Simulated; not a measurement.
Start of a relaxation of a bare Rh wire along [110], 9 atoms a period:

```
CELL_PARAMETERS angstrom
     16.50000     0.00000     0.00000
      0.00000    19.00000     0.00000
      0.00000     0.00000     2.70822
ATOMIC_POSITIONS crystal
  Rh 0.33587 0.50000 0.00000
  Rh 0.41793 0.39921 0.50000
  Rh 0.41793 0.60079 0.50000
  Rh 0.50000 0.29842 0.00000
  Rh 0.50000 0.50000 0.00000
  Rh 0.50000 0.70158 0.00000
  Rh 0.58207 0.39921 0.50000
  Rh 0.58207 0.60079 0.50000
  Rh 0.66413 0.50000 0.00000
```

The numbers are results of PBE (plane waves to 420 eV, PAW), not measurements. Mesh 1×1×24. No spin polarisation, so a magnetic state wasn't tested. It repeats along c; a and b span vacuum. An idealised model, cut from the bulk lattice. Fermi–Dirac width 0.05 eV. Atoms and the period are free.

Question: What does it relax into, and how much energy is released?

Answer: The free energy falls by 0.697 eV a period.

```
CELL_PARAMETERS angstrom
     16.50000     0.00000     0.00000
      0.00000    19.00000     0.00000
      0.00000     0.00000     2.65085
ATOMIC_POSITIONS crystal
  Rh 0.34096 0.50000 0.00000
  Rh 0.41657 0.40211 0.50000
  Rh 0.41657 0.59789 0.50000
  Rh 0.50000 0.31047 0.00000
  Rh 0.50000 0.50000 0.00000
  Rh 0.50000 0.68953 0.00000
  Rh 0.58343 0.40211 0.50000
  Rh 0.58343 0.59789 0.50000
  Rh 0.65904 0.50000 0.00000
```
